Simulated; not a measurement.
Start from MoP (space group P-6m2, No. 187; a = 3.2063 Å, c = 3.1738 Å).

The other end (x = 1) is MoSb (space group P-6m2, No. 187; a hypothetical phase, not in the database extracts checked): 19.26 Å³/atom, gap zero; this end may not be an ambient phase.

Computed with Kohn–Sham DFT with the PBEsol functional, run with PAW and 420 eV plane waves, without spin-orbit coupling.

For the base:

* **Band gap**: zero

Modification: a fraction x = 0.25 of the P sites is given to Sb, ordered in a cell of 8 atoms (starting symmetry Pmm2) and fully relaxed.

Starting cell:

```
CELL_PARAMETERS angstrom
     -3.30045     0.00000     0.00000
      0.00000    -5.71655     0.00000
      0.00000     0.00000     6.53404
ATOMIC_POSITIONS crystal
  Mo 0.00000 0.00000 0.00000
  Mo 0.00000 0.00000 0.50000
  Mo 0.50000 0.50000 0.00000
  Mo 0.50000 0.50000 0.50000
  P  0.50000 0.83333 0.25000
  Sb 0.50000 0.83333 0.75000
  P  0.00000 0.33333 0.25000
  P  0.00000 0.33333 0.75000
```

Q: What happens to the mixing energy?

A: The mixing energy is +0.08 eV/atom (to 0.01 eV only: unlike meshes or grids) (against an end that may be hypothetical).

Q: Estimate the effect on the mean first-shell distances.

A: The mean first-shell distances comes out as P–Mo 2.472 Å (end compound 2.438 Å), Sb–Mo 2.650 Å (end compound 2.710 Å).

Q: Predict the new band gap.

A: The band gap is still zero.

These are small ordered cells, not random alloys; other orderings at the same x differ. No phonon test of stability was made. The final runs are not spin-polarised. An odd electron count without spin: MoP and MoSb.
